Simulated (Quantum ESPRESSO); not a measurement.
Worked example: self-consistent single point of ZrCrF6 (Fm-3m, 8 atoms in the cell) in Quantum ESPRESSO.

Method of the run: PBEsol, PseudoDojo standard norm-conserving (PBESOL) pseudopotentials (plane waves; Quantum ESPRESSO).

The change in words: lattice scaled by 0.98. Reference geometry:
```xyz
8
Lattice="0.0000 4.1127 4.1127 4.1127 0.0000 4.1127 4.1127 4.1127 0.0000" Properties=species:S:1:pos:R:3 pbc="T T T"
Zr     4.1127     4.1127     4.1127
Cr     0.0000     0.0000     0.0000
F      4.1127     6.1332     4.1127
F      4.1127     2.0921     4.1127
F      2.0921     4.1127     4.1127
F      6.1332     4.1127     4.1127
F      4.1127     4.1127     6.1332
F      4.1127     4.1127     2.0921
```
Moments meant for the start (each program seeds them in its own way; μB, in the order of the atoms Zr Cr F F F F F F): 0.0 3.0 0.0 0.0 0.0 0.0 0.0 0.0.

Reference input (self-consistent single point, DFT, PBEsol, plane waves, PseudoDojo standard norm-conserving (PBESOL) pseudopotentials): ecutwfc = 95 Ry; occupations = smearing; smearing = fermi-dirac; degauss = 0.0073499 Ry; nspin = 2; potentials = {Zr: Zr.upf, Cr: Cr.upf, F: F.upf}; K_POINTS = automatic 5 5 5 0 0 0; conv_thr = 1e-11 Ry; mixing_beta = 0.3. This run's input differs from it in these lines:

```diff
@@ -29,10 +29,10 @@
 ATOMIC_POSITIONS angstrom
-Zr    4.11265700    4.11265700    4.11265700
+Zr    4.03040400    4.03040400    4.03040400
 Cr    0.00000000    0.00000000    0.00000000
-F     4.11265700    6.13320538    4.11265700
-F     4.11265700    2.09210862    4.11265700
-F     2.09210862    4.11265700    4.11265700
-F     6.13320538    4.11265700    4.11265700
-F     4.11265700    4.11265700    6.13320538
-F     4.11265700    4.11265700    2.09210862
+F     4.03040400    6.01054149    4.03040400
+F     4.03040400    2.05026652    4.03040400
+F     2.05026652    4.03040400    4.03040400
+F     6.01054149    4.03040400    4.03040400
+F     4.03040400    4.03040400    6.01054149
+F     4.03040400    4.03040400    2.05026652
 K_POINTS automatic
@@ -40,5 +40,5 @@
 CELL_PARAMETERS angstrom
-   0.00000000     4.11265700     4.11265700
-   4.11265700     0.00000000     4.11265700
-   4.11265700     4.11265700     0.00000000
+   0.00000000     4.03040400     4.03040400
+   4.03040400     0.00000000     4.03040400
+   4.03040400     4.03040400     0.00000000
```

The program printed (abridged):

```
     Self-consistent Calculation

     iteration #  1     ecut=    95.00 Ry     beta= 0.30

---- Real-time Memory Report at c_bands before calling an iterative solver
           319 MiB given to the printing process from OS
           302 MiB allocation reported by mallinfo(arena+hblkhd)
------------------

     total energy              =    -574.02518881 Ry
     estimated scf accuracy    <       1.83595167 Ry

     total magnetization       =     2.80 Bohr mag/cell
     absolute magnetization    =     3.19 Bohr mag/cell

     iteration #  2     ecut=    95.00 Ry     beta= 0.30

   [... lines left out ...]
           439 MiB allocation reported by mallinfo(arena+hblkhd)
------------------

     Magnetic moment per site  (integrated on atomic sphere of radius R)
     atom   1 (R=0.143)  charge=  7.0881  magn=  0.0371
     atom   2 (R=0.148)  charge= 11.1789  magn=  3.1519
     atom   3 (R=0.143)  charge=  6.5090  magn=  0.0127
     atom   4 (R=0.143)  charge=  6.5090  magn=  0.0127
     atom   5 (R=0.143)  charge=  6.5090  magn=  0.0127
     atom   6 (R=0.143)  charge=  6.5090  magn=  0.0127
     atom   7 (R=0.143)  charge=  6.5090  magn=  0.0127
     atom   8 (R=0.143)  charge=  6.5090  magn=  0.0127
     End of self-consistent calculation

     the Fermi energy is     6.0315 ev

!    total energy              =    -574.52405592 Ry
     estimated scf accuracy    <          1.8E-12 Ry
     smearing contrib. (-TS)   =      -0.00782489 Ry
     internal energy E=F+TS    =    -574.51623103 Ry

     total magnetization       =     4.00 Bohr mag/cell
     absolute magnetization    =     4.04 Bohr mag/cell

     convergence has been achieved in  17 iterations

     Forces acting on atoms (cartesian axes, Ry/au):

     atom    1 type  1   force =     0.00000000    0.00000000    0.00000000
     atom    2 type  2   force =    -0.00000000   -0.00000000   -0.00000000
     atom    3 type  3   force =     0.00000000    0.02131745    0.00000000
     atom    4 type  3   force =     0.00000000   -0.02131745    0.00000000
   [... lines left out ...]

     Total force =     0.052217     Total SCF correction =     0.000003

          total   stress  (Ry/bohr**3)                   (kbar)     P=       39.64
   0.00026948   0.00000000   0.00000000           39.64        0.00        0.00
   0.00000000   0.00026948   0.00000000            0.00       39.64        0.00
   0.00000000   0.00000000   0.00026948            0.00        0.00       39.64

   JOB DONE.
```

The run converged in 17 iterations. Against the reference run the free energy goes up by 4.8 meV/atom, the pressure goes from -2.15 to 3.96 GPa, the largest force goes from 0.003 to 0.548 eV/Å and the size of the net moment stays at 0.50 μB/atom.

The starting cell comes from a database of computed structures (which also holds hypothetical and non-ambient phases and stackings), without a prior relaxation at this level. Its lattice was rescaled by a random factor within 2.5 % of one. For this run, on top of that: lattice scaled by 0.98. With one magnetic atom in the cell only a parallel order is possible. With a pressure of about 4 GPa the cell is away from its equilibrium volume at this level.

Cost on one core of a shared machine: roughly 4 min.
